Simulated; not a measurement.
Base system: SiC in the wurtzite structure (space group P6_3mc, No. 186; a = 3.056 Å, c = 5.016 Å). Axes: x lies along a and z along c of the hexagonal cell.

Structures relaxed with plane-wave PAW DFT at the LDA level (unnamed code 420 eV), spin-orbit coupling left out.

Base:

Simulated powder pattern, Mo Kα, λ = 0.71073 Å (kinematic, ideal powder, no thermal factors, no anomalous dispersion; the 10 strongest lines at most, above 2 %, up to 2θ = 40°):

| 2θ (°) | I/Imax (%) | hkl |
|---|---|---|
| 15.43 | 72 | (100) |
| 16.29 | 50 | (002) |
| 17.46 | 100 | (101) |
| 22.51 | 29 | (102) |
| 26.89 | 52 | (110) |
| 29.12 | 54 | (103) |
| 31.15 | 8.1 | (200) |
| 31.60 | 41 | (112) |
| 32.25 | 18 | (201) |
| 35.35 | 7.1 | (202) |

The change: tensile biaxial strain of 0.60 % in the plane normal to [001], as in epitaxy on a mismatched substrate; the out-of-plane cell vector and the atoms relax.

After the change:

Simulated powder pattern, Mo Kα, λ = 0.71073 Å (kinematic, ideal powder, no thermal factors, no anomalous dispersion; the 10 strongest lines at most, above 2 %, up to 2θ = 40°):

| 2θ (°) | I/Imax (%) | hkl |
|---|---|---|
| 15.34 | 73 | (100) |
| 16.31 | 50 | (002) |
| 17.39 | 100 | (101) |
| 22.46 | 29 | (102) |
| 26.73 | 52 | (110) |
| 29.10 | 53 | (103) |
| 30.96 | 8.2 | (200) |
| 31.47 | 41 | (112) |
| 32.06 | 18 | (201) |
| 39.92 | 19 | (203) |

The indices refer to the base's conventional cell; one index is shown for lines that coincide. The (203) line is no new reflection: in the base it lies just above 40°, outside the table. The (202) line is still there after the change, but is no longer among the 10 strongest in the range.

Stability against distortions was not tested.
